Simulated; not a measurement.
System: Cu-vacancy pair (Cu on one host W site, one W site vacant) in WN (P-6m2) (neutral cell). The step: direct exchange of Cu with the vacancy (Cu-vacancy distance between ideal sites 2.87 Å throughout); the atom moves 1.57 Å along (0.00, 0.55, 0.00) of the unit cell; the moving atom starts with neighbours 2 N at 2.01, 2 N at 2.35 Å and ends with 2 N at 2.01, 2 N at 2.35 Å. A PBE band (plane-wave PAW, a 2×2×2 k-point mesh shifted by half a step along c, 54 host sites, 37 SCF runs with any check of the saddle's order, static, no finite-size correction) gives a forward barrier of 0.095 eV. The saddle point's order was not checked, and it lies on a symmetry element of the cell, where a band can be held. The host's phase is taken as given; its stability against other phases was not computed. Forms of the defect that were not tried may lie lower.

Single points at the band's start and saddle point can refine it. Rough cost of one point, in units of the band's mean SCF on the same machine:

| Level | Cost of one point |
|---|---|
| PBE, a 4×4×3 k-point mesh shifted by half a step along c | about 7 |
| r2SCAN at 500 eV, a 2×2×2 k-point mesh shifted by half a step along c | about 2 |

Q: Which of these move the barrier by more than 0.1 eV, and how far does each move it?

A: Not one does. PBE, a 4×4×3 k-point mesh shifted by half a step along c: -0.02 eV; r2SCAN at 500 eV, a 2×2×2 k-point mesh shifted by half a step along c: -0.06 eV. Each functional is compared with PBE at the same k-points.

The program is a first-principles code.
